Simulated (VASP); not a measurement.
**CsPbCl3: energy against strain**

CsPbCl3 (cubic perovskite, Pm-3m, 37.642 Å³/atom and stress up to 0.01 GPa in the relaxed cell, cube axes along x, y and z) under an equal strain ε along x and y, with z held. PBE in VASP (plane waves, PAW), 480 eV, 6×6×6 Γ-centred mesh, Gaussian smearing 0.05 eV; ions are relaxed, or left where forces stay under 0.02 eV/Å, within the symmetry of each cell. Against the start cell, which lies near the measured one, the relaxed cell differs by 6.6 % in volume; the values below rest on it.

Here s stands for strain and y for E less E0.

| strain (%) | E less E0 (meV/atom) |
|---|---|
| -3.00 | ? |
| -1.50 | 3.66 |
| -1.00 | 1.70 |
| -0.50 | 0.49 |
| 0.00 | 0.00 |
| 0.50 | 0.21 |
| 1.00 | 1.05 |
| 1.50 | 2.50 |

Fit y of the 7 rows that show it with a parabola. Least squares gives y = 0.006 - 0.3614·s + 1.3667·s². Residuals (row less fit): 0.037, -0.034, -0.038, -0.006, 0.043, 0.039, -0.039; standard error 0.047 (degrees of freedom: 4). Twice the quadratic coefficient over the volume, 2 × 1.3667 meV × 10⁴ × 0.1602 / 37.642 Å³, is the elastic constants 2(C11 + C12) = 116 ± 2 GPa (± standard error of the fit, which holds the terms cut off).

Q: What does the fit predict for y at s = -3.00, and how far is the calculated value from it?

A: y = 0.006 - 0.3614 × (-3.0) + 1.3667 × (-3.0)² = 13.390 meV/atom. The calculation gives 14.58 meV/atom, 1.190 meV/atom above the prediction (8.2 % of the range of y in the table). The row lies outside the fitted rows, so this is an extrapolation. From the scatter of the fitted rows alone, a prediction at this place has a standard error of 0.180 meV/atom, so the miss is 6.6 times that.

A polynomial of degree 3 through the 12 other runs of the series gives 14.54 there, so most of the miss is curvature that the fit leaves out. The primitive cell can neither tilt nor turn polar against its symmetry, as such crystals can under strain. Spin-orbit coupling is left out, which can shift these values for the heavy elements here. CsPbCl3 is here the ideal cubic form; the compound distorts at low or room temperature. Rows are the converged runs of the series near zero and its far end, less any whose ions stayed unrelaxed beside relaxed ones; series whose fitted rows scatter by over a few per cent of the range, as at a crossing or softening among them, aren't shown in this form. Most that stay on the fit to the last digits aren't either.
